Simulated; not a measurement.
Model: Si(100) 2x1 dimer surface, one row of 4 dimers, 5 layers, bottom layer H-capped and fixed, every top atom capped by H; cell 7.7 x 15.3 Å; two neighbouring H replaced by OH; about 5 Å thick over the host's atoms, 24 atoms held; the lower dihydride is canted and the layers over it are shifted sideways by a few tenths of an Å, alike in all states. Computed with PBE-D3(BJ) (plane waves to 420 eV, PAW). k mesh 2 x 1 x 1. The slab states were run without spin polarisation. Slab thickness, cell and mesh are as stated and are not converged limits. All energies are electronic energies at 0 K, without vibrations. Each state was relaxed from one prepared geometry.

One GeCl4 a cell is brought to Si(100)-2x1:H with two OH. Relaxed result near the molecule:

```csv
atom,x (Å),y (Å),z (Å)
H(60),8.834,12.160,9.008
H(61),4.598,12.170,9.006
H(63),3.752,8.218,9.789
H(65),8.201,8.623,9.562
Ge(a0),5.621,9.978,11.924
Cl(a1),3.564,10.412,11.530
Cl(a2),5.903,7.894,12.276
Cl(a3),6.220,11.070,13.663
Cl(a4),6.871,10.617,10.297
```

Q: What is the adsorption energy against the free GeCl4 and the slab before, and how much of it is dispersion?

A: -0.39 eV (negative: bound); the D3 term gives -0.42 eV of it. Its closest contacts to the rest of the cell: Cl(a4)...H(65) 2.51 Å, Cl(a1)...H(63) 2.81 Å, Cl(a4)...H(60) 2.81 Å.
